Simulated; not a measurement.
The parent structure is YN in the rock salt structure (space group Fm-3m, No. 225; a = 4.9058 Å). Axes: x, y, z lie along the cube axes.

All numbers come from PBE, no spin-orbit coupling.

Now apply this change: uniaxial strain ε_zz = +1.00 %, all other strain components held at zero; the atoms relax in the strained cell.

Question: Predict the stress tensor and what it implies for the stiffness.

Answer: Stress of the strained cell less that of the base (GPa, compression positive):
```
  -0.81    0.00    0.00
   0.00   -0.81    0.00
   0.00    0.00   -2.95
```

Then −Δσ_ii/ε with ε = 0.0100 gives relaxed-ion elastic constants: C33 ≈ 295 GPa, C13 ≈ 81 GPa and C23 ≈ 81 GPa.

Stability against distortions was not tested.
